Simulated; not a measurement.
Spinel HgCr2O4 was calculated with PBE-D3(BJ) (plane waves, PAW).

Settings: plane-wave cutoff 520 eV, 8×8×8 k mesh, Fermi–Dirac smearing 0.01 eV, spin-polarised with parallel moments, scalar-relativistic PAW data made under PBE.

Computed points:

```tsv
V (Å³/atom)	E − E_lowest (meV/atom)	P (GPa)
11.343	10.66	7.50
11.579	2.57	3.54
11.815	0.00	0.01
12.052	2.35	-3.14
12.288	9.09	-5.95
```

### Question
Estimate the bulk modulus from the pressures at 11.579 and 12.052 Å³/atom, and compare it with a fit to all energies.

### Answer
B = −V dP/dV. Between V = 11.579 and 12.052 Å³/atom, dP/dV = (-3.14 − (3.54))/(12.052 − 11.579) = -14.1 GPa per Å³/atom; at the midpoint 11.816 Å³/atom this gives B ≈ 167 GPa. The third-order Birch–Murnaghan fit gives V0 = 11.816 Å³/atom, B0 = 167 GPa, B′ = 4.7, which lies within 1 % of that estimate.

Note: the magnetic order was assumed, not searched for or taken from measurement; functionals without U or exact exchange can leave correlated insulators metallic, so the missing gap need not be real.

Spin–orbit coupling is not included; it can open a gap where bands touch, and shift volumes and moduli.

The computed numbers hold no vibrational or temperature effects.
